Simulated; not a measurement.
```xyz
23
Lattice="3.8684 -0.0001 0.1397 0.0005 3.8678 -0.0274 -0.0384 -0.2293 32.1539" Properties=species:S:1:pos:R:3 pbc="T T T"
Si     0.3600     0.2684     2.3071
Si     2.3432     0.2902     1.0053
Si     2.2114     2.2147     5.0962
Si     0.3262     2.2071     3.6670
Si     0.1781     0.2993     7.7677
Si     2.1618     0.2893     6.4741
Si     2.0135     2.2531    10.5527
Si     0.1290     2.2427     9.1195
Si    -0.0211     0.3387    13.2199
Si     1.9628     0.3290    11.9304
Si     1.8127     2.2928    16.0098
Si    -0.0719     2.2824    14.5867
S      3.6358     0.3784    19.1042
S      3.4401     0.4172    24.5166
S      1.6036     2.3314    21.7296
S      3.2473     0.3772    29.9441
S      1.4103     2.3743    27.1371
Zn     3.5869     2.3230    20.4440
Zn     1.7516     0.3656    17.6522
Zn     3.3930     2.3611    25.8513
Zn     1.5544     0.4076    23.0898
Zn     2.7620     2.1733    31.4262
Zn     1.3602     0.4542    28.4939
```

The first 12 atoms are the substrate (Si), the rest the film (ZnS-zb).

Method: PBE (plane waves to 420 eV, PAW). Scalar-relativistic, without spin–orbit coupling; PBE gaps are too small against experiment. Its k-point mesh 6×6×1, Fermi–Dirac width 0.05 eV.

Problem. Describe the bonding at the interfaces and say whether the stack has a gap at this level.

Solution. A periodic stack without vacuum, zinc-blende ZnS (0 0 1) on silicon (0 0 1) (film strained to the substrate, started from cuts of the bulks and a machine-learned relaxation; metallic at this level, with no gap by band count; slabs Si12 and S5Zn6, which can lie off the formulas): substrate slab Si12, film S5Zn6, surface cells [[1, 0], [1, 1]] and [[1, 0], [1, 1]], film strained by +0.5 and +0.5 %, outermost planes Si/Si and Zn/Zn as cut, which need not be the usual terminations and can put a slab off its formula.
```
Item                                                                                                Value
--------------------------------------------------------------------------------  -----------------------
interface area                                                                                    15.0 Å²
period                                                                                            32.13 Å
heights between the nearest atoms of the two slabs at the two interfaces                  1.63 and 1.73 Å
Si–Zn contacts across the interfaces within 1.22 times the sum of covalent radii           4, mean 2.58 Å
spin-polarised check at this geometry                                             falls back to no moment
```
